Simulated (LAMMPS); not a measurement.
Simulation of bulk Si (diamond structure) along [110] of the conventional cell, 2304 atoms, pulled at 2e+09 /s and 300 K to an engineering strain of 0.35.

Level of theory: classical MD, pair style tersoff, file SiC_1994.tersoff (LAMMPS).

**Question.** Estimate the Poisson ratio across the second axis (the transverse [1-10] direction), the largest stress, the mean stress over the last third, the Young's modulus (slope to 2 % strain) for this model.

**Answer.** Poisson ratio across the second axis: -0.016; largest stress: 32 GPa (reached near the end of the pull, with no yield yet, so it is not the strength); mean stress over the last third: 26 GPa; Young's modulus (slope to 2 % strain): 120 GPa.

Caution: the potential's cutoff function between first and second neighbours stiffens stretched bonds, which raises strength and failure strain.
